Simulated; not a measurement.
# Point defects in BaO

The parent structure is a 16-atom supercell of BaO in the rock salt structure (space group Fm-3m, No. 225) at its relaxed geometry.

```xyz
16
Lattice="0.0000 5.5440 5.5440 5.5440 0.0000 5.5440 5.5440 5.5440 0.0000" Properties=species:S:1:pos:R:3 pbc="T T T"
O      0.0000     0.0000     0.0000
O      2.7720     2.7720     0.0000
O      2.7720     0.0000     2.7720
O      5.5440     2.7720     2.7720
O      0.0000     2.7720     2.7720
O      2.7720     5.5440     2.7720
O      2.7720     2.7720     5.5440
O      5.5440     5.5440     5.5440
Ba     2.7720     2.7720     2.7720
Ba     5.5440     5.5440     2.7720
Ba     5.5440     2.7720     5.5440
Ba     8.3160     5.5440     5.5440
Ba     2.7720     5.5440     5.5440
Ba     5.5440     8.3160     5.5440
Ba     5.5440     5.5440     8.3160
Ba     8.3160     8.3160     8.3160
```

One neutral defect a cell, atoms relaxed at fixed cell.

Computed with r2SCAN, no SOC.

```tsv
change	largest displacement of a host atom from its site in the perfect cell	pressure
perfect supercell	–	0.0 GPa
S on a O site	0.14 Å	5.3 GPa
Be on a Ba site, symmetric start	0.09 Å	-4.8 GPa
Ba on a O site (antisite)	(withheld)	(withheld)
O vacancy	0.07 Å	0.3 GPa
Ba interstitial (started 2.17 Å from the nearest host atom), symmetric start	0.51 Å	9.9 GPa
```

What belongs in the blanks?


- Ba on a O site (antisite), largest displacement of a host atom from its site in the perfect cell: 0.21 Å
- Ba on a O site (antisite), pressure: 4.6 GPa

BaO is non-magnetic, and its perfect cell was run without spin polarisation; the defect cells were run spin-polarised from small starting moments, and other spin states may exist. The cell is small, so the values are those of an ordered compound at a high defect concentration; dilute-limit values will differ. The mesh was chosen for an insulator and is coarse for the gapless case. Defects with a symmetric start kept the site's symmetry and may sit on a saddle; the others started slightly shaken. Seeded moments were not kept for S on a O site, Be on a Ba site, Ba on a O site (antisite) and Ba interstitial (started 2.17 Å from the nearest host atom).
